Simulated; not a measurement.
A computed series for RbCl: response to strain

The parent structure is RbCl in the rock salt structure (space group Fm-3m, No. 225; a = 6.6138 Å).

Strains are applied to the cell and any free atomic positions relax.

Computed with DFT with r2SCAN, PAW potentials and a 500 eV plane-wave cutoff, without spin-orbit coupling.

```
isotropic strain (%)  band gap (eV)
--------------------  -------------
-5.71                          6.18
-0.84                          5.63
-0.58                             ?
0                              5.55
```

Task: Fit E_g = E₀ + Dε (ε in %) to the rows shown and predict the withheld row.

Result: Least squares on the printed values gives E₀ = 5.54 eV, D = -111 meV per % of strain (largest residual 0.01 eV); this predicts 5.61 eV, and the run gives 5.61 eV, in agreement.

Whether these cells are dynamically stable was not tested.
